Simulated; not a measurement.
Consider a 32-atom cell of (Zn,Sn)N started in the wurtzite structure, site fractions Zn 0.500, Sn 0.500, short-range order 0.00 among the nearest mixed sites of the first mixed sublattice (0 is random, a negative value favours unlike neighbours), space group P1 at the end. Its start:

```yaml
crystal:
  lattice:
    - [6.84852, -0.00065, -0.00099]
    - [-3.42482, 5.92770, 0.00044]
    - [-0.00160, -0.00010, 11.04316]
  atoms:
    - { symbol: Zn, position: [0.16248, 0.34203, 0.00652] }
    - { symbol: Zn, position: [0.16589, 0.33748, 0.49686] }
    - { symbol: Sn, position: [0.17175, 0.82723, 0.00333] }
    - { symbol: Sn, position: [0.17156, 0.83115, 0.49308] }
    - { symbol: Zn, position: [0.67349, 0.32829, 0.01239] }
    - { symbol: Sn, position: [0.66998, 0.32798, 0.48473] }
    - { symbol: Zn, position: [0.65950, 0.83678, 0.01540] }
    - { symbol: Sn, position: [0.66133, 0.83751, 0.48471] }
    - { symbol: Sn, position: [0.33232, 0.17551, 0.23645] }
    - { symbol: Sn, position: [0.32653, 0.16886, 0.75917] }
    - { symbol: Zn, position: [0.33955, 0.66251, 0.23676] }
    - { symbol: Zn, position: [0.33427, 0.65831, 0.76166] }
    - { symbol: Zn, position: [0.83556, 0.16197, 0.23459] }
    - { symbol: Sn, position: [0.84013, 0.16472, 0.76141] }
    - { symbol: Zn, position: [0.82086, 0.66481, 0.23187] }
    - { symbol: Sn, position: [0.83351, 0.67186, 0.75827] }
    - { symbol: N, position: [0.16167, 0.33671, 0.18845] }
    - { symbol: N, position: [0.16682, 0.33231, 0.68583] }
    - { symbol: N, position: [0.16369, 0.83138, 0.19309] }
    - { symbol: N, position: [0.16689, 0.83370, 0.68581] }
    - { symbol: N, position: [0.67033, 0.33422, 0.19675] }
    - { symbol: N, position: [0.66639, 0.33379, 0.68335] }
    - { symbol: N, position: [0.66560, 0.83416, 0.19922] }
    - { symbol: N, position: [0.66827, 0.83332, 0.68116] }
    - { symbol: N, position: [0.33002, 0.16818, 0.43872] }
    - { symbol: N, position: [0.33629, 0.16842, 0.94280] }
    - { symbol: N, position: [0.32768, 0.65903, 0.43695] }
    - { symbol: N, position: [0.33706, 0.66732, 0.93846] }
    - { symbol: N, position: [0.84410, 0.17141, 0.43717] }
    - { symbol: N, position: [0.83065, 0.16634, 0.94243] }
    - { symbol: N, position: [0.83496, 0.66788, 0.43924] }
    - { symbol: N, position: [0.83087, 0.66484, 0.94136] }
```

These are PBE (plane waves to 420 eV, PAW) values and carry that method's errors. No spin–orbit coupling. Its k-point mesh 4×4×2, Fermi–Dirac width 0.01 eV.

### Question
Predict the alloy's volume, bond lengths and gap.

### Answer
The volume per atom is 14.05 Å³ and the N–Zn bonds (within 1.22 times the sum of covalent radii) comes out as 2.084 Å on average, from 1.949 to 2.333 (32). The N–Sn bonds (within 1.22 times the sum of covalent radii) is 2.109 Å on average, from 2.016 to 2.240 (32) and the PBE gap over the mesh and listed points off it is closed or nearly so.
